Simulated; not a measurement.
# A computed series for BN: response to strain

Consider BN in the zinc blende structure (space group F-43m, No. 216; a = 3.606 Å). Axes: x, y, z lie along the cube axes.

Strains are applied to the cell and any free atomic positions relax; under biaxial strain the out-of-plane vector relaxes too.

All numbers come from PBEsol (PAW; 420 eV plane waves; without spin-orbit coupling).

Candidates:
(a) biaxial strain −1.67 %, plane normal [111], relaxed out of plane
(b) biaxial strain −0.83 %, plane normal [111], relaxed out of plane
(c) biaxial strain +2.50 %, plane normal [111], relaxed out of plane
(d) biaxial strain +0.42 %, plane normal [111], relaxed out of plane
(e) biaxial strain +2.08 %, plane normal [111], relaxed out of plane

Notes on the quantities. energy relative to the base: free energy F.

Problem. Order them by energy relative to the base, lowest first.

Solution. (d) biaxial strain +0.42 %, plane normal [111], relaxed out of plane (+0.7 meV/atom), (b) biaxial strain −0.83 %, plane normal [111], relaxed out of plane (+2.7 meV/atom), (a) biaxial strain −1.67 %, plane normal [111], relaxed out of plane (+11 meV/atom), (e) biaxial strain +2.08 %, plane normal [111], relaxed out of plane (+16 meV/atom), (c) biaxial strain +2.50 %, plane normal [111], relaxed out of plane (+23 meV/atom)

Whether these cells are dynamically stable was not tested.
